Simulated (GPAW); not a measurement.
A self-consistent single point of the (001) slab of Na (cut from a parent of space group no. 229; 6 atoms in the cell) with GPAW.

Computed with LDA (Perdew-Wang 92), GPAW PAW datasets LDA (gpaw-data 1.0.1) (plane waves; GPAW).

```yaml
crystal:
  lattice:
    - [4.14872, 0.00000, 0.00000]
    - [0.00000, 4.14872, 0.00000]
    - [0.00000, 0.00000, 26.52010]
  atoms:
    - { symbol: Na, position: [0.00000, 0.00000, 0.38099] }
    - { symbol: Na, position: [0.50000, 0.50000, 0.30166] }
    - { symbol: Na, position: [0.00000, 0.00000, 0.53967] }
    - { symbol: Na, position: [0.50000, 0.50000, 0.46033] }
    - { symbol: Na, position: [0.00000, 0.00000, 0.69834] }
    - { symbol: Na, position: [0.50000, 0.50000, 0.61901] }
```

Reference input (self-consistent single point, DFT PBE, plane waves, GPAW PAW datasets PBE (gpaw-data 1.0.1)): mode = pw; ecut = 850 eV; xc = PBE; kpts = 5 5 1; mesh shift (steps) = 0 0 0; occupations.name = methfessel-paxton; occupations.width = 0.272 eV; occupations.order = 0; nbands = -10; symmetry.symmorphic = false; symmetry.tolerance = 0.0005; maxiter = 100. This run's input differs from it in these lines:

```diff
@@ -17,3 +17,3 @@
 calc = GPAW(mode={'name': 'pw', 'ecut': 850},
-            xc='PBE',
+            xc='LDA',
             kpts=(5, 5, 1),
```

Its files differ too (potentials: GPAW PAW datasets LDA (gpaw-data 1.0.1)).

The program printed (abridged):

```
     iter     time        total  log10-change:
                         energy   eigst   dens
iter:   1 --:--:--    -8.267284
iter:   2 --:--:--    -8.237332   -1.27  -1.55
iter:   3 --:--:--    -8.216709   -2.00  -1.62
iter:   4 --:--:--    -8.196186   -2.41  -1.71
iter:   5 --:--:--    -8.205153c  -2.82  -2.02
iter:   6 --:--:--    -8.193993c  -3.37  -2.15
iter:   7 --:--:--    -8.191785c  -3.96  -2.68
iter:   8 --:--:--    -8.190354c  -4.12  -2.86
iter:   9 --:--:--    -8.190449c  -4.70  -3.18
iter:  10 --:--:--    -8.190454c  -5.34  -3.90
iter:  11 --:--:--    -8.190456c  -5.79  -3.93
iter:  12 --:--:--    -8.190471c  -6.04  -4.00c
iter:  13 --:--:--    -8.190465c  -6.58  -4.34c
iter:  14 --:--:--    -8.190454c  -7.01  -4.41c
iter:  15 --:--:--    -8.190454c  -7.31  -4.52c
iter:  16 --:--:--    -8.190453c  -7.73c -4.66c
Converged after 16 iterations.

Dipole moment: (-0.000000, -0.000000, 0.000185) |e|*Ang

Energy contributions relative to reference atoms: (reference = -26392.251266)

Kinetic:         +4.882927
Potential:       -4.337620
External:        +0.000000
XC:              -8.422165
Entropy (-ST):   -0.140925
Local:           -0.243133
SIC:             +0.000000
--------------------------
Free energy:     -8.260915
Extrapolated:    -8.190453

Showing only first 2 kpts
 Kpt  Band  Eigenvalues  Occupancy
  0    19     -4.00897    2.00000
  0    20     -3.14055    2.00000
  0    21     -2.08401    1.99988
  0    22     -0.97029    0.05202

  1    19     -3.65240    2.00000
  1    20     -2.78849    2.00000
  1    21     -1.73744    1.95921
  1    22     -0.63245    0.00022

Fermi level: -1.34399

No gap
   [... lines left out ...]
  0 Na    0.00000    0.00000    0.00404
  1 Na    0.00000    0.00000    0.01421
  2 Na   -0.00000    0.00000   -0.03698
  3 Na   -0.00000    0.00000    0.03698
  4 Na    0.00000    0.00000   -0.01421
  5 Na    0.00000    0.00000   -0.00404

Stress tensor:
     0.003405     0.000000     0.000000
     0.000000     0.003405     0.000000
     0.000000     0.000000     0.000560
Stress (GPa, Voigt): [0.5456 0.5456 0.0898 0.     0.     0.    ]
```

The run converged in 16 iterations. GPAW prints stress with tension positive. Against the reference run the largest force goes from 0.070 to 0.037 eV/Å.

The starting cell comes from a database of computed structures (which also holds hypothetical and non-ambient phases and stackings), without a prior relaxation at this level. The slab is cut from that crystal, and its faces are unrelaxed. Its lattice was rescaled in the plane by a random factor within 2.5 % of one.

Cost on one core of a shared machine: roughly 90 s.
